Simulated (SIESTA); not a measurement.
**Input and output of a self-consistent single point for a (001) slab of Ba(MgSb)2 (cut from a parent of space group no. 164; 5 atoms in the cell) (SIESTA)**

Level of theory: GGA PBEsol, numerical atomic orbitals DZP, PseudoDojo PBEsol standard norm-conserving potentials (rewritten from UPF to PSML) in SIESTA.

This input was run:

```
# files in the folder: Ba.psml Mg.psml Sb.psml (PseudoDojo PBEsol standard)
SystemName  BaMg2Sb2
SystemLabel bamg2sb2

NumberOfAtoms                5
NumberOfSpecies              3
%block ChemicalSpeciesLabel
  1 56 Ba
  2 12 Mg
  3 51 Sb
%endblock ChemicalSpeciesLabel
LatticeConstant              1.0 Ang
%block LatticeVectors
     4.784144000    0.000000000    0.000000000
    -2.392072000    4.143191000    0.000000000
     0.000000000    0.000000000   20.163103000
%endblock LatticeVectors
AtomicCoordinatesFormat      Ang
%block AtomicCoordinatesAndAtomicSpecies
     0.000000000    0.000000000   10.081491011  1
     2.392074392    1.381062286   13.163098695  2
    -0.000002392    2.762128714    7.000004305  2
     2.392074392    1.381062286    7.876696024  3
    -0.000002392    2.762128714   12.286306161  3
%endblock AtomicCoordinatesAndAtomicSpecies

XC.functional                GGA
XC.authors                   PBEsol
PAO.BasisSize                DZP
PAO.EnergyShift              0.01 Ry
MeshCutoff                   400 Ry
%block kgrid.MonkhorstPack
    6   0   0  0.0
    0   6   0  0.0
    0   0   1  0.0
%endblock kgrid.MonkhorstPack
OccupationFunction           FD
ElectronicTemperature        50.0 meV

MaxSCFIterations             150
SCF.Mixer.Method             Broyden
SCF.Mixer.Weight             0.25
SCF.Mixer.History            8
SCF.DM.Tolerance             1.0E-05
Diag.ParallelOverK           true
WriteForces                  true
```

Output (repeated stretches shortened):

```
reinit: Reading from file input.fdf

reinit: System Name: BaMg2Sb2
reinit: System Label: bamg2sb2

coor:   Atomic-coordinates input format  =     Cartesian coordinates
coor:                                          (in Angstroms)

siesta: Atomic coordinates (Bohr) and species
siesta:      0.00000   0.00000  19.05126  1        1
siesta:      4.52037   2.60983  24.87465  2        2
siesta:     -0.00000   5.21967  13.22809  2        3
siesta:      4.52037   2.60983  14.88480  3        4
siesta:     -0.00000   5.21967  23.21775  3        5

siesta: System type = slab

initatomlists: Number of atoms, orbitals, and projectors:      5    63    98

siesta: ******************** Simulation parameters ****************************
redata: Spin configuration                          = none
redata: Time-Reversal Symmetry                      = T
redata: Number of Atomic Species                    =        3
redata: Mesh Cutoff                                 =   400.0000 Ry
redata: Net charge of the system                    =     0.0000 |e|
redata: Min. number of SCF Iter                     =        0
redata: Max. number of SCF Iter                     =      150
redata: SCF convergence failure will abort job
redata: SCF mix quantity                            = Hamiltonian
redata: Mix DM or H after convergence               =   F
redata: Recompute H after scf cycle                 =   F
redata: Mix DM in first SCF step                    =   T
redata: No kicks to SCF
redata: DM Mixing Weight for Kicks                  =     0.5000
redata: Require Harris convergence for SCF          =   F
redata: Harris energy tolerance for SCF             =     0.000100 eV
redata: Require DM convergence for SCF              =   T
redata: DM tolerance for SCF                        =     0.000010
redata: Require EDM convergence for SCF             =   F
redata: EDM tolerance for SCF                       =     0.001000 eV
redata: Require H convergence for SCF               =   T
redata: Hamiltonian tolerance for SCF               =     0.001000 eV
redata: Require (free) Energy convergence for SCF   =   F
redata: (free) Energy tolerance for SCF             =     0.000100 eV
redata: Using DFT-D3 dispersion                     =   F
redata: Using Saved Data (generic)                  =   F
redata: Method of Calculation                       = Diagonalization
redata: Electronic Temperature                      =   580.2259 K
redata: Number of TDED substeps                     =        3
redata: Dynamics option                             = Single-point calculation
redata: Save all siesta data in one NC              =   F
redata: ***********************************************************************

%block SCF.Mixers
  Broyden
%endblock SCF.Mixers

%block SCF.Mixer.Broyden
  # Mixing method
  method broyden

  # Mixing options
  weight 0.2500
  weight.linear 0.2500
  weight.prime 0.2500
  history 8
%endblock SCF.Mixer.Broyden

DM_history_depth set to one: no extrapolation allowed by default for geometry relaxation
Size of DM history Fstack: 1
Total number of electrons:    60.000000
Total ionic charge:    60.000000

* ProcessorY, Blocksize:    1  64

* Orbital distribution balance (max,min):    63    63

k-point displ. along   1 input, could be:     0.00    0.50
k-point displ. along   2 input, could be:     0.00    0.50
 Kpoints in:           24 . Kpoints trimmed:           22

siesta: k-grid: Number of k-points = 22
siesta: k-points from Monkhorst-Pack grid
siesta: k-cutoff (effective) =    10.082 Ang
siesta: k-point supercell and displacements
siesta: k-grid:     6     0     0      0.000
siesta: k-grid:     0     6     0      0.000
siesta: k-grid:     0     0     1      0.000

diag: Algorithm                                     = D&C
diag: Parallel over k                               =   F
diag: Use parallel 2D distribution                  =   F
diag: Parallel block-size                           = 64
diag: Parallel distribution                         =     1 x     1
diag: Used triangular part                          = Lower
diag: Absolute tolerance                            =  0.100E-15
diag: Orthogonalization factor                      =  0.100E-05
diag: Memory factor                                 =  1.0000

superc: Internal auxiliary supercell:     5 x     5 x     1  =      25
superc: Number of atoms, orbitals, and projectors:    125   1575   2450

                        Single-point calculation

superc: Internal auxiliary supercell:     5 x     5 x     1  =      25
superc: Number of atoms, orbitals, and projectors:    125   1575   2450

outcell: Unit cell vectors (Ang):
        4.784144    0.000000    0.000000
       -2.392072    4.143191    0.000000
        0.000000    0.000000   20.163103

outcell: Cell vector modules (Ang)   :    4.784144    4.784145   20.163103
outcell: Cell angles (23,13,12) (deg):     90.0000     90.0000    120.0000
outcell: Cell volume (Ang**3)        :    399.6654
new_DM -- step:     1
Initializing Density Matrix...

Attempting to read DM from file... Failed...
DM filled with atomic data:

InitMesh: MESH = 50 x 50 x 250 = 625000
InitMesh: Mesh cutoff (required, used) =   400.000   402.506 Ry

stepf: Fermi-Dirac step function

        iscf     Eharris(eV)        E_KS(eV)     FreeEng(eV)     dDmax    Ef(eV) dHmax(eV)
   scf:    1    -8919.158187    -8923.368186    -8923.368186  1.519358 -3.442846  4.402019
   scf:    2    -8925.026897    -8924.728675    -8924.728676  0.080443 -2.872561  3.002881
   scf:    3    -8925.002149    -8924.882320    -8924.882320  0.033439 -2.871834  2.101351
   scf:    4    -8925.012478    -8924.963731    -8924.963732  0.050810 -2.807992  0.650954
   scf:    5    -8924.968761    -8924.969881    -8924.969882  0.019526 -2.908868  0.185058
   scf:    6    -8924.971646    -8924.971599    -8924.971601  0.003952 -2.887532  0.021600
   [... 2 lines left out ...]
   scf:    9    -8924.971633    -8924.971631    -8924.971633  0.000254 -2.891501  0.003396
   scf:   10    -8924.971632    -8924.971632    -8924.971633  0.000139 -2.892109  0.000389
   scf:   11    -8924.971632    -8924.971632    -8924.971633  0.000031 -2.892221  0.000439
   scf:   12    -8924.971632    -8924.971632    -8924.971633  0.000016 -2.892301  0.000353
   scf:   13    -8924.971632    -8924.971632    -8924.971633  0.000008 -2.892353  0.000283

SCF Convergence by DM+H criterion
max |DM_out - DM_in|         :     0.0000079209
max |H_out - H_in|      (eV) :     0.0002825521
SCF cycle converged after 13 iterations

Using DM_out to compute the final energy and forces

siesta: E_KS(eV) =            -8924.9716

siesta: E_KS - E_eggbox =     -8924.9716

siesta: Atomic forces (eV/Ang):
     1   -0.000000    0.000000    0.000174
     2    0.000088   -0.000052   -0.504675
     3   -0.000088    0.000052    0.504370
     4    0.000012   -0.000007   -0.579173
     5   -0.000017    0.000017    0.579350
   Tot   -0.000005    0.000009    0.000045
   Max    0.579350
   Res    0.280497    sqrt( Sum f_i^2 / 3N )
   Max    0.579350    constrained

Stress tensor Voigt[x,y,z,yz,xz,xy] (kbar):        5.91        6.01        1.90       -0.00        0.00        0.09
(Free)E + p*V (eV/cell)    -8926.1202
Target enthalpy (eV/cell)    -8924.9716

siesta: Program's energy decomposition (eV):
siesta: Ebs     =     -1775.439985
siesta: Eions   =      9590.423402
siesta: Ena     =      1015.807784
siesta: Ekin    =      4897.062256
siesta: Enl     =     -3455.934523
siesta: Eso     =         0.000000
siesta: Edftu   =         0.000000
siesta: DEna    =        27.450860
siesta: DUscf   =         2.014585
siesta: DUext   =         0.000000
siesta: Ex      =     -1702.841803
siesta: Ec      =      -118.107388
siesta: Exc     =     -1820.949191
siesta: Eharris =     -8924.971632
siesta: Etot    =     -8924.971632
siesta: FreeEng =     -8924.971633

siesta: Atomic forces (eV/Ang):
siesta:      1   -0.000000    0.000000    0.000174
siesta:      2    0.000088   -0.000052   -0.504675
siesta:      3   -0.000088    0.000052    0.504370
siesta:      4    0.000012   -0.000007   -0.579173
siesta:      5   -0.000017    0.000017    0.579350
siesta: ----------------------------------------
siesta:    Tot   -0.000005    0.000009    0.000045

siesta: Stress tensor (static) (eV/Ang**3):
siesta:     0.003687    0.000054    0.000000
siesta:     0.000054    0.003749   -0.000000
siesta:     0.000000   -0.000000    0.001186

siesta: Cell volume =        399.665413 Ang**3

siesta: Pressure (static):
siesta:                Solid            Molecule  Units
siesta:          -0.00003130         -0.00002626  Ry/Bohr**3
siesta:          -0.00287378         -0.00241109  eV/Ang**3
siesta:          -4.60430607         -3.86299408  kBar

siesta: Electric dipole (a.u.)  =    0.000000    0.000000    0.000040
siesta: Electric dipole (Debye) =    0.000000    0.000000    0.000102
```

The run converged in 13 iterations.

The starting cell comes from a database of computed structures (which also holds hypothetical and non-ambient phases and stackings), without a prior relaxation at this level. The slab is cut from that crystal, and its faces are unrelaxed. Its lattice was rescaled by up to half a per cent. Values carry the incompleteness of an atom-centred basis.

Cost on one core of a shared machine: roughly 50 s.
